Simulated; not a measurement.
Worked sum: surface energy of the AlV2C(0001) slab, the mean of its two faces, with the listed reservoirs for the atoms in excess

We look at the surface energy of the AlV2C(0001) slab, the mean of its two faces, with the listed reservoirs for the atoms in excess. Reaction: Al (fcc) + 3 AlV2C (P6₃/mmc) → cell A.

A: a slab of AlV2C (P6₃/mmc) cut along (0001), 13 atoms, hexagonal cell of 2.91 Å (7.3 Å²), symmetry P-3m1, 19.7 Å thick under 16 Å of vacuum, in-plane vectors held at the crystal's; planes from bottom to top: Al | V | C | V | Al | V | C | V | Al | V | C | V | Al; all atoms within 0.5 Å of the crystal's sites, so no reconstruction; the host is a cell from a database of computed structures that this text hasn't matched to a measured one; spin state with PBE: no moments.

Method: PAW, neutral cells at 0 K with nuclei at rest, on structures from PBE. The program runs with its default PAW set. Other levels take these structures. The lattices are those relaxed with PBE, so at other levels the solids can be strained, which adds to the spread. Larger cells are relaxed on a coarser mesh till forces fall under 0.03 eV/Å, which some starts already meet. A dispersion term (D3(BJ), or D4 for r2SCAN) was computed beside these levels and is taken off wherever the name lacks it.

Total energies of the cells in eV, at zero smearing width. They compare only within one column; the weights balance every element.

```
cell                 atoms  weight        r2SCAN        PBEsol
-------------------  -----  ------  ------------  ------------
A: AlV2C(0001) slab     13      +1  -20424.79711  -20155.48346
Al (fcc)                 1      −1    -540.40590    -524.54786
AlV2C (P6₃/mmc)          8    −3/2  -13257.12044  -13088.17088
```

r2SCAN: (-20424.79711) − (-540.40590) − 3/2 × (-13257.12044) = 1.2895 eV; dividing by 2 × 7.314 Å² and converting at 16.022 J/m² per eV/Å² gives 1.41 J/m².

PBEsol: (-20155.48346) − (-524.54786) − 3/2 × (-13088.17088) = 1.3207 eV; dividing by 2 × 7.314 Å² and converting at 16.022 J/m² per eV/Å² gives 1.45 J/m².
